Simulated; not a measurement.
Base system: BaZrO3 in the cubic perovskite structure (space group Pm-3m, No. 221; a = 4.1806 Å). Axes: x, y, z lie along the cube axes.

The values are results of PBEsol, no spin-orbit coupling, not measurements.

Now apply this change: an isotropic linear strain of +1.20 %; the atoms relax in the strained cell.

Q: Predict the stress tensor and what it implies for the stiffness.

A: Stress of the strained cell less that of the base (GPa, compression positive):
```
  -5.39    0.00    0.00
   0.00   -5.39    0.00
   0.00    0.00   -5.39
```

Then B = −ΔP/(ΔV/V₀) with ΔV/V₀ = 0.0364 gives secant stiffness values (nonlinear terms included at this strain): B ≈ 148 GPa.

As a check, the harmonic strain energy −½ V₀ Δσ:ε is 8.8 meV/atom; the computed energy rise is 9.2 meV/atom.

No phonon test of stability was made.
